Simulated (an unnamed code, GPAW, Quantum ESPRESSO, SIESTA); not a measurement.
**Code comparison for Tl (P6_3/mmc, 2 atoms in the cell)**

Relaxation of cell and atoms.

```yaml
crystal:
  lattice:
    - [1.71651, -2.97308, 0.00000]
    - [1.71651, 2.97308, 0.00000]
    - [0.00000, 0.00000, 5.47694]
  atoms:
    - { symbol: Tl, position: [0.33333, 0.66667, 0.25000] }
    - { symbol: Tl, position: [0.66667, 0.33333, 0.75000] }
```

Shared settings, as the unnamed code writes them: kpoints.mp_grid.grid = 8 8 4; scf.occupations.method = gaussian; scf.occupations.width = 0.05 eV. Potentials and cutoffs stand in the table.

| code | model | final volume (Å³/atom) | cutoff |
|---|---|---|---|
| SIESTA | GGA PBE, numerical atomic orbitals DZP, PseudoDojo PBE standard norm-conserving potentials (rewritten from UPF to PSML) | 31.81 | grid 400 Ry |
| unnamed code | PBE, default PAW files | 31.94 | default |
| GPAW | PBE, GPAW PAW datasets PBE (gpaw-data 1.0.1) | 31.52 | 600 eV |
| Quantum ESPRESSO | PBE, SSSP 1.1.2 efficiency (PBE) pseudopotentials | 29.98 | 40 Ry |

On the unnamed code's run: spin-orbit coupling is off.

The spread over the programs that give each value: final volume within 1.96 Å³/atom. Part of it is a basis artefact: Quantum ESPRESSO relaxed with the plane waves of the smaller starting cell, and with the basis rebuilt at its final cell a pressure of 0.37 GPa remains, so its volume is too small.

Similar volumes don't mean similar cells here: SIESTA's cell grew only along c, its in-plane lattice constant staying close to the start, while those of GPAW and Quantum ESPRESSO grew in all directions.

SIESTA uses small atom-centred bases, whose incompleteness enters pressures, forces and empty levels differently from a plane-wave cutoff. The programs treat the finite-basis stress differently while the cell relaxes: the unnamed code adds an estimate of it.

The starting cell has typed, rounded lattice constants, without a prior relaxation at this level. Its lattice was rescaled by a random factor within 2.5 % of one.

Keys are those of the unnamed code.
